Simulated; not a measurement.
In2Pt: pressure series

The parent structure is In2Pt (space group Fm-3m, No. 225; a = 6.4043 Å).

Cell and atoms are relaxed at each pressure.

Calculations: r2SCAN, PAW, 500 eV (spin-orbit coupling left out).

```
pressure (GPa)  volume per atom (Å³/atom)
--------------  -------------------------
-2                                 22.322
0                                  21.890
1.8                                21.541
4.2                                21.126
9                                  20.415
18                                      ?
30                                 18.340
45                                 17.365
60                                 16.606
```

Fit the third-order Birch–Murnaghan form P(V) = (3B₀/2)[(V₀/V)^(7/3) − (V₀/V)^(5/3)]·[1 + (3/4)(B₀′ − 4)((V₀/V)^(2/3) − 1)] (squares taken in P) to the rows shown and predict the withheld row.

Least squares on the printed values gives V₀ = 21.888 Å³/atom, B₀ = 109 GPa, B₀′ = 5.0; this predicts 19.377 Å³/atom, and the run gives 19.376 Å³/atom, in agreement.

Load acts through the strain it causes; cell and atoms are relaxed under it. Stability against distortions was not tested. Competing high-pressure phases were not computed. The final runs are not spin-polarised.
